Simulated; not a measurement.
The reference is Ca in the fcc (Cu type) structure (space group Fm-3m, No. 225; a = 5.569 Å).

The other end (x = 1) is Mg in the fcc (Cu type) structure (space group Fm-3m, No. 225; a model cell, its experimental status unchecked): 22.77 Å³/atom, gap zero; this end may not be an ambient phase.

Calculations: Kohn–Sham DFT with the r2SCAN functional, run with PAW and 500 eV plane waves, without spin-orbit coupling, earlier PAW set.

Base values:

| Quantity | Result |
|---|---|
| Space group | Fm-3m (No. 225) |
| Band gap | zero |

The change: a fraction x = 0.5 of the Ca sites is given to Mg, ordered in a cell of 4 atoms (starting symmetry I4_1/amd) and fully relaxed.

Starting cell:

```xyz
4
Lattice="0.0000 -5.0900 0.0000 0.0000 0.0000 -5.0900 5.0900 2.5450 2.5450" Properties=species:S:1:pos:R:3 pbc="T T T"
Mg     0.0000     0.0000     0.0000
Ca     0.0000    -2.5450    -2.5450
Ca     2.5450    -2.5450     0.0000
Mg     2.5450     0.0000    -2.5450
```

Question: Estimate the effect on the mixing energy.

Answer: The mixing energy is -0.04 eV/atom (to 0.01 eV only: unlike meshes or grids) (against an end that may be hypothetical).

Question: How does this affect the deviation of the volume from the linear?

Answer: The deviation of the volume from the linear (Vegard-type) interpolation is -9.4 %.

Question: What does the calculation give for the space group after the change?

Answer: The space group goes from Fm-3m (No. 225) to Fd-3m (No. 227).

Question: What does the calculation give for the band gap after the change?

Answer: The band gap remains zero.

These are small ordered cells, not random alloys; other orderings at the same x differ. No phonon test of stability was made. Under x(Mg) = 0.5, 4 atoms, I4_1/amd the cell changed shape so far that it is another structure. This is not the structure that Mg has at room temperature and ambient pressure.
